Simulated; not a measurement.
Functionals compared on the (0001) surface of Ti3Al in its 1x1 cell (cut with top plane Al + 3 Ti, bottom plane Al + 3 Ti), outermost plane spacing 2.33 Å in the ideal cut, in the program (plane waves, PAW). The structure was relaxed with PBE; the other rows are single points on it, each with its references at the same level. Cutoff 420 eV (500 eV for r2SCAN).

Model: 24-atom slab, Al6Ti18, 11.6 Å thick at the start, 8x8x1 mesh, Fermi-Dirac 0.1 eV, dipole correction, all atoms relaxed; symmetry of the start imposed; no spin, no spin-orbit, no U. These notes are the PBE run's.

```tsv
functional	surface energy (J/m²)	work function of the top face (eV)	rough cost of the single point
PBE	1.97	4.30	–
LDA	2.19	4.51	very roughly 3 core-minutes
PBEsol	2.14	4.37	very roughly 2.4 core-minutes
RPBE	1.84	4.18	very roughly 2.3 core-minutes
r2SCAN	2.16	4.36	around 5 core-minutes (rough)
```

The program is a quantum-chemistry and plane-wave code.
